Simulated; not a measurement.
**CdGa2Se4, response to strain**

Base system: CdGa$_{2}$Se$_{4}$ (space group I-4, No. 82; a = 5.868 Å, c = 10.979 Å). Axes: x, y, z lie along a, b, c of the conventional cell.

Strains are applied to the cell and any free atomic positions relax.

Method: PBE (PAW, spin-orbit coupling left out).

Notes on the quantities. energy relative to the base: free energy F.

```json
[
 {"variant": "base", "energy relative to the base": "0 meV/atom", "electron mass": "0.17 mₑ along c, 0.13 mₑ across (at Γ)", "largest internal atomic displacement": "–", "band gap": "1.34 eV", "shortest interatomic distance": "2.455 Å"},
 {"variant": "uniaxial strain ε_xx = −3.00 %", "energy relative to the base": "+3.7 meV/atom", "electron mass": "0.18 mₑ along z, 0.12 mₑ across (at Γ)", "largest internal atomic displacement": "0.042 Å", "band gap": "1.32 eV", "shortest interatomic distance": "2.442 Å"},
 {"variant": "uniaxial strain ε_xx = −2.25 %", "energy relative to the base": "+2.0 meV/atom", "electron mass": "0.17 mₑ along z, 0.12 mₑ across (at Γ)", "largest internal atomic displacement": "0.031 Å", "band gap": "1.33 eV", "shortest interatomic distance": "2.445 Å"},
 {"variant": "uniaxial strain ε_xx = −1.50 %", "energy relative to the base": "+0.9 meV/atom", "electron mass": "0.17 mₑ along z, 0.12 mₑ across (at Γ)", "largest internal atomic displacement": "0.021 Å", "band gap": "1.33 eV", "shortest interatomic distance": "2.449 Å"},
 {"variant": "uniaxial strain ε_xx = −0.75 %", "energy relative to the base": "+0.2 meV/atom", "electron mass": "0.17 mₑ along z, 0.12 mₑ across (at Γ)", "largest internal atomic displacement": "0.010 Å", "band gap": "1.34 eV", "shortest interatomic distance": "2.452 Å"}
]
```

Masses are band curvatures over ±0.01 Å⁻¹ around the edge. Stability against distortions was not tested.
